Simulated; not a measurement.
Mn₃N₂ (P-3m1, No. 164; start mp-1001117) was calculated with PBEsol (plane waves, PAW).

Settings: plane-wave cutoff 520 eV, 24×24×10 k mesh (along the axes of the cell as run), Fermi–Dirac smearing 0.05 eV, ferrimagnetic order (the Mn at the origin antiparallel to the other two Mn), scalar-relativistic PAW data made under PBE.

Cell (relaxed with PBEsol):

```
CELL_PARAMETERS angstrom
      2.45510    -1.41746     0.00600
      2.45510     1.41746     0.00600
     -0.01549     0.00000     6.33298
ATOMIC_POSITIONS crystal
  Mn 0.66667 0.66667 0.33888
  Mn 0.33333 0.33333 0.66112
  Mn 0.00000 0.00000 0.00000
  N  0.66667 0.66667 0.80541
  N  0.33333 0.33333 0.19459
```

Task: What does this level give for the magnetic moment (largest site, within a sphere)?

Result: 
- magnetic moment (largest site, within a sphere) = 2.22 μB

The run finds no gap.

Note: the magnetic order was assumed, not searched for or taken from measurement.

Moments are spin moments.

It cost around 2.4 core-minutes (rough) of CPU time.

A start named mp-… is a Materials Project structure, which can be a computed phase never made.
